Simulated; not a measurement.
The starting structures come from a database of crystals and need not be the phases stable at ambient conditions.

Data:

```
Si
1.0
    3.83132     0.00000     0.00000
   -1.91566     3.31802     0.00000
    0.00000     0.00000     6.33262
Si
4
Direct
  0.33333   0.66667   0.06301
  0.66667   0.33333   0.93699
  0.66667   0.33333   0.56301
  0.33333   0.66667   0.43699
```

Space group of this cell: P6_3/mmc. The cell is taken as given.

Computed with r2SCAN (plane waves, PAW).

The current runs along the normal of the first two printed vectors; no spin-orbit coupling. Scaled by the factor s: all lengths (ions clamped). Meshes 12×12×6 and 12×12 across the current in all rows.

```
s     mean pressure (GPa)  band gap (eV)
----  -------------------  -------------
0.98                  6.9              ?
1.00                  0.2           0.60
1.02                 -4.9           0.72
```

Problem. Take the slope of the band gap against ln s from the two given rows, extrapolate to s = 0.98, and say what the run there gives.

Solution. Slope = (0.72 − 0.60) / ln 1.02 = 6.06 eV. The line gives 0.60 + (6.06) × ln 0.98 = 0.48 eV. The run gives 0.46 eV, about 0.02 eV under the line.
